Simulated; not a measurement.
Bond-angle distributions (per cent of the angles at each element, bins of 10°) of a relaxed model of amorphous Si$_{36}$N$_{48}$ at 2.82 g/cm³. The numbers are results of PBE, scalar-relativistic without spin-orbit coupling (plane waves to 420 eV, PAW), not measurements.

It comes from a melt-quench run on a machine-learned potential (CHGNet), relaxed afterwards by DFT. N atoms were pushed apart under 1.9 Å during the dynamics, to hinder bonds among them. It is the lowest in DFT energy of 2 quenches. It is a model cell: composition and starting density were chosen by hand, and all elements were melted together. No dispersion term was used. Its density started from a set value of 2.72 and ended at 2.82 g/cm³. The quench (nominally 150 K/ps over its main leg) was far faster than any real one, so the model tends to hold more defects than a real film. Values belong to this one cell and scatter from quench to quench. The volume was free in the relaxation, at fixed shape. Stress components on the final sampling reach 6.8 GPa.

Neighbours within Si-Si 2.60 Å, Si-N 2.12 Å, N-N 1.70 Å count as bonded. Two cations that share two anions don't count as bonded, nor two that share one unless they lie closer than Si-Si 2.38 Å.

| angle (°) | at Si | at N |
|---|---|---|
| 50-60 | 0 | 0 |
| 60-70 | 0 | 0 |
| 70-80 | 0 | 0 |
| 80-90 | 9 | 8 |
| 90-100 | 13 | 11 |
| 100-110 | 29 | 14 |
| 110-120 | 31 | 19 |
| 120-130 | 12 | 28 |
| 130-140 | 2 | 13 |
| 140-150 | 1 | 6 |
| 150-160 | 0 | 1 |
| 160-170 | 0 | 0 |
| 170-180 | 0 | 0 |

They go with these counts of neighbours within the cut-offs, cation contacts included: Si mean 4.0, most often 4; N mean 3.0, most often 3.
